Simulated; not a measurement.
zinc blende AlN, (111) cell, strained to GaN (AlN held in this type, which need not be the stable form; held in plane at the lattice of GaN): strain +3.30 and +3.30 % in plane, -1.10 % along the normal after relaxing.

```
CELL_PARAMETERS angstrom
      3.21632     0.00000     0.00000
     -1.60816     2.78542     0.00000
      0.00000     0.00000     7.54215
ATOMIC_POSITIONS crystal
  Al 0.00000 0.00000 0.99828
  N  0.00000 0.00000 0.25172
  Al 0.33333 0.66667 0.33161
  N  0.33333 0.66667 0.58506
  Al 0.66667 0.33333 0.66494
  N  0.66667 0.33333 0.91839
```

Values marked by level come from PBE (plane waves to 420 eV, PAW); r2SCAN (plane waves to 500 eV, PAW); PBE with spin-orbit coupling (plane waves to 420 eV, PAW); HSE06 (plane waves to 420 eV, PAW); HSE06 with spin-orbit coupling (plane waves to 420 eV, PAW). Geometries and values that name no level are of the first. Values not marked SOC have no spin–orbit coupling; PBE gaps are too small against experiment. Its k-point mesh 12×12×4, Fermi–Dirac width 0.01 eV. HSE06 ran on meshes of its own (9×9×3, 6×6×3); its edges and gaps are taken over the mesh and over extra points off it, mostly where PBE has its edges.

All levels ran on one geometry.

```tsv
level	mesh	gap (eV)	valence edge over the mean potential (eV)	conduction edge (eV)
PBE	12×12×4	3.05	3.27	6.32
r2SCAN	12×12×4	3.64	3.02	6.66
HSE06	9×9×3	4.25	2.36	6.60
PBE+SOC	12×12×4	3.05	3.27	6.32
HSE06+SOC	6×6×3	4.25	2.36	6.60
```
